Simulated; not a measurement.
Consider NiSi (space group Pnma, No. 62; a = 5.190 Å, b = 3.350 Å, c = 5.624 Å; non-magnetic).

(Cell as relaxed with PBE.)

Levels (PAW, earlier PAW set): PBE (420 eV, no SOC); r2SCAN (500 eV, scalar-relativistic without spin-orbit coupling).

Each level relaxes its own structure.

```
base                  PBE    r2SCAN
---------------  --------  --------
volume per atom  12.22 Å³  11.92 Å³
band gap             zero      zero
```

Now apply this change: a hydrostatic pressure of 0.3 GPa.

```tsv
quantity	PBE	r2SCAN
volume per atom	12.20 Å³	___
band gap	zero	___
```

### Question
What does r2SCAN give?

### Answer

- volume per atom, r2SCAN: 11.90 Å³
- band gap, r2SCAN: zero

PBE's volume per atom lies 0.30 Å³ above r2SCAN's (2.6 %); the two agree on the band gap. Neither level is exact; r2SCAN is the comparison here, not a measurement.

Load acts through the strain it causes; cell and atoms are relaxed under it. Whether these cells are dynamically stable was not tested. Seeded moments were not kept for the base. All final runs are without spin polarisation.
